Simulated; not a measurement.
# A hop of the O vacancy in cubic BaZrO3, neutral cell

Consider O vacancy in cubic BaZrO3, neutral cell. The numbers are results of PBE, PAW (plane waves to 420 eV), not measurements.

Settings: 60 host sites, the relaxed PBE lattice, the Γ point alone, smearing 0.01 eV, spin-restricted, no image-charge correction. Energies are static. Spin-orbit coupling is left out. BaZrO3 is observed to stay cubic down to low temperature, but its octahedra tilt easily, so in the calculation the defect can set off distortions of the whole cell. The charge state is imposed; whether it is stable for some Fermi level was not computed. Forms of the defect that were not tried may lie lower.

Barriers: single points on a 2×2×2 k-point mesh shifted by half a step at the bands' geometries (they differ from the bands' own by up to 0.14 eV, and are uncertain by at least as much). The cell is small, too: in its 2×2×3 repeats, vacancies on O sites that are equivalent in the cubic crystal come out 0.20 eV apart on the denser mesh and 0.38 eV apart at Γ.

| Route | Start site over the lowest site run (eV) | Hop (Å) | Forward barrier (eV) | Backward barrier (eV) | Neighbours at the start | Neighbours at the saddle | Saddle order | Forward, on the band's own sampling (eV) |
|---|---|---|---|---|---|---|---|---|
| one O atom jumps into the vacancy from a nearby O site | 0.00 | 3.08 | 1.61 | 1.61 | Ba at 2.71; Zr at 2.10, Zr at 2.15 Å | Ba at 2.43; Zr at 1.91 Å | inconclusive | 1.47 |

Paths come from CI-NEB runs.   1 more band(s) gave no usable saddle point.
